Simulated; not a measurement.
## K: biaxial strain −1.50 %, plane normal [001], relaxed out of plane

Start from K in the bcc (W type) structure (space group Im-3m, No. 229; a = 5.2146 Å; relaxed with 0.1 eV smearing). Axes: x, y, z lie along the cube axes.

It is then changed as follows: compressive biaxial strain of 1.50 % in the plane normal to [001], as in epitaxy on a mismatched substrate; the out-of-plane cell vector and the atoms relax.

All numbers come from DFT with PBEsol, PAW potentials and a 420 eV plane-wave cutoff, spin-orbit coupling left out. Settings: 18×18×18 k-points, 0.1 eV Fermi–Dirac smearing.

The volume per atom comes to 70.84 Å³ and the energy is nearly the same. The pressure (mean of the normal stresses, compression positive) remains 0.0 GPa and the band gap remains zero. The out-of-plane strain comes out as +2.98 % and the ratio −ε⊥/ε∥ amounts to roughly 2. Both are somewhat too large, since the unstrained cell they are measured from kept a residual pressure of 0.01 GPa, which matters in so soft a metal. The mean in-plane stress (compression positive) comes out as 0.02 GPa, of the same order as that residual pressure.

Final structure (turned so that z lies along the plane normal):

```
K
1.0
    5.13640     0.00000     0.00000
    0.00000     5.13640     0.00000
    2.56820    -2.56820     2.68512
K
1
Direct
  0.00000   0.00000   0.00000
```

Cost of the whole job for the changed cell (relaxation, final SCF and bands): very roughly 28 core-seconds.

No phonon test of stability was made.
